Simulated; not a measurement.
## GaSe: biaxial strain +4.43 %, plane normal [001], relaxed out of plane

Take GaSe in the beta-GaS type structure (space group P6_3/mmc, No. 194; a = 3.7530 Å, c = 16.1176 Å; layered, stacked along the Cartesian z axis) as the base. Axes: x lies along a and z along c of the hexagonal cell.

Modification: tensile biaxial strain of 4.43 % in the plane normal to [001], as in epitaxy on a mismatched substrate; the out-of-plane cell vector and the atoms relax.

Level of theory: r2SCAN+rVV10/PAW, no spin-orbit coupling, earlier PAW set. Γ-centred 10×10×2 mesh, Fermi–Dirac width 0.05 eV.

| quantity | base | changed | shift |
|---|---|---|---|
| volume per atom | 24.57 Å³ | 26.12 Å³ | +1.540 Å³ |
| space group | P6_3/mmc (No. 194) | P6_3/mmc (No. 194) | – |
| shortest interatomic distance | 2.432 Å | 2.439 Å | +0.007 Å |
| band gap | 1.47 eV | 0.46 eV | -1.01 eV |
| gap character | direct at Γ | direct at Γ | – |
| electron mass | 0.15 mₑ along c, 0.14 mₑ across (at Γ) | 0.073 mₑ out of plane, 0.12 mₑ in plane (at Γ) | – |
| hole mass | 0.12 mₑ along c, 1.8 mₑ across (at Γ) | 0.064 mₑ out of plane, 1.6 mₑ in plane (at Γ) | – |
| valence-band top at Γ (three highest levels, from the VBM) | 0.00, -1.26, -1.26 eV | 0.00, -1.56, -1.78 eV | – |
| valley order (the lowest conduction-band minima on the path, energy above the VBM, named in the base's zone) | Γ 1.47 eV; M (1/2, 0, 0) 1.49 eV; K (1/3, 1/3, 0) 1.70 eV | Γ 0.46 eV; M (0, 1/2, 0) 1.12 eV; K (-1/3, -1/3, 0) 1.77 eV | – |
| out-of-plane strain | – | -2.56 % | – |
| ratio −ε⊥/ε∥ | – | 0.58 | – |
| mean in-plane stress (compression positive) | – | -4.6 GPa | – |

Masses are band curvatures over ±0.01 Å⁻¹ around the edge. No phonon test of stability was made.
